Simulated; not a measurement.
Start from a 16-atom supercell of AlP in the zinc blende structure (space group F-43m, No. 216; a = 5.4703 Å) at its relaxed geometry.

Computed with an electronic-structure code, PBEsol, PAW, cutoff 420 eV, scalar-relativistic without spin-orbit coupling, earlier PAW set.

One neutral defect a cell, atoms relaxed at fixed cell.

One change was made to it. Results:

The pressure goes from zero to -0.5 GPa; the largest displacement of a host atom from its site in the perfect cell amounts to 0.02 Å.

### Question
Name the change that was made.
(A) N on a P site (arrangement A)
(B) Co on a P site (arrangement A)
(C) N on a P site (arrangement B)

### Answer
B, Co on a P site (arrangement A). For comparison, the pressure in the other runs: N on a P site (arrangement A) gives -6.2 GPa; N on a P site (arrangement B) gives -6.2 GPa.

Other magnetic orders, which the real material may have, were not ruled out. The cell is small, so the values are those of an ordered compound at a high defect concentration; dilute-limit values will differ. Seeded moments were not kept for Co on a P site and N on a P site.
